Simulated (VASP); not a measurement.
## NaF: stress against strain

NaF (rock salt, Fm-3m, 12.913 Å³/atom and stress up to 0.03 GPa in the relaxed cell, cube axes along x, y and z) under an equal strain ε along x and y, with z held. PBE in VASP (plane waves, PAW), 600 eV, 12×12×12 Γ-centred mesh, Gaussian smearing 0.05 eV; ions are relaxed, or left where forces stay under 0.02 eV/Å, within the symmetry of each cell. Stress is positive for a compressed cell.

Here s stands for strain and y for stress xx.

| strain (%) | stress xx (GPa) |
|---|---|
| -1.50 | 1.98 |
| -1.00 | 1.29 |
| -0.50 | 0.64 |
| 0.00 | 0.03 |
| 0.50 | -0.53 |
| 1.00 | -1.05 |
| 1.50 | -1.54 |
| 3.00 | ? |

Fit y against s with a straight line, and predict the withheld value at s = 3.00.

Means: s 0, y 0.117. About the means, the sum of products is -8.2050 and the sum of squares of s is 7.0000; the slope is their ratio. Least squares gives y = 0.117 - 1.1721·s. Residuals (row less fit): 0.105, 0.001, -0.063, -0.087, -0.061, 0.005, 0.101; standard error 0.085 (degrees of freedom: 5). The slope gives the elastic constants C11 + C12 = 117 ± 3 GPa (± standard error of the fit, which holds the terms cut off). At the withheld row, y = 0.117 - 1.1721 × 3.0 = -3.399 GPa. The calculation gives -2.79 GPa, 0.609 GPa above the prediction (12.8 % of the range of y in the table). The row lies outside the fitted rows, so this is an extrapolation. From the scatter of the fitted rows alone, a prediction at this place has a standard error of 0.133 GPa, so the miss is 4.6 times that.

A polynomial of degree 2 through the 12 other runs of the series gives -2.74 there, so most of the miss is curvature that the fit leaves out. Rows are the converged runs of the series near zero and its far end, less any whose ions stayed unrelaxed beside relaxed ones; series whose fitted rows scatter by over a few per cent of the range, as at a crossing or softening among them, aren't shown in this form. Most that stay on the fit to the last digits aren't either.
